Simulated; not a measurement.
Take MgSe in the rock salt structure (space group Fm-3m, No. 225; a = 5.472 Å) as the base. Axes: x, y, z lie along the cube axes.

Structures relaxed with plane-wave PAW DFT at the r2SCAN level (unnamed code 500 eV), scalar-relativistic without spin-orbit coupling.

Base:

Simulated powder pattern, Cu Kα1, λ = 1.54056 Å (kinematic, ideal powder, no thermal factors, no anomalous dispersion; the 10 strongest lines at most, above 2 %, up to 2θ = 90°):

```json
[
 {"2θ (°)": "28.22", "I/Imax (%)": "51", "hkl": "(111)"},
 {"2θ (°)": "32.70", "I/Imax (%)": "100", "hkl": "(200)"},
 {"2θ (°)": "46.92", "I/Imax (%)": "71", "hkl": "(220)"},
 {"2θ (°)": "55.66", "I/Imax (%)": "23", "hkl": "(311)"},
 {"2θ (°)": "58.37", "I/Imax (%)": "24", "hkl": "(222)"},
 {"2θ (°)": "68.53", "I/Imax (%)": "11", "hkl": "(400)"},
 {"2θ (°)": "75.70", "I/Imax (%)": "9.5", "hkl": "(331)"},
 {"2θ (°)": "78.03", "I/Imax (%)": "31", "hkl": "(420)"},
 {"2θ (°)": "87.20", "I/Imax (%)": "23", "hkl": "(422)"}
]
```

The change: the symmetric strain tensor [0.0078 0.0111 -0.0088; 0.0111 -0.0129 0.0063; -0.0088 0.0063 -0.0031]; the atoms relax in the strained cell.

**Question.** Where do the lines fall after the change?

**Answer.** 
Simulated powder pattern, Cu Kα1, λ = 1.54056 Å (kinematic, ideal powder, no thermal factors, no anomalous dispersion; the 10 strongest lines at most, above 2 %, up to 2θ = 90°):

| 2θ (°) | d (Å) | I/Imax (%) | hkl |
|---|---|---|---|
| 28.05 | 3.178 | 38 | (1 1 -1) |
| 28.14 | 3.169 | 38 | (111) |
| 28.23 | 3.158 | 38 | (-1 1 1) |
| 28.82 | 3.096 | 36 | (1 -1 1) |
| 32.45 | 2.757 | 100 | (200) |
| 32.81 | 2.727 | 97 | (002) |
| 33.15 | 2.700 | 94 | (020) |
| 46.38 | 1.956 | 36 | (2 0 -2) |
| 46.51 | 1.951 | 36 | (220) |
| 47.01 | 1.931 | 35 | (022) |

The indices refer to the base's conventional cell; one index is shown for lines that coincide. The space group is now P-1 (No. 2).

No phonon test of stability was made.
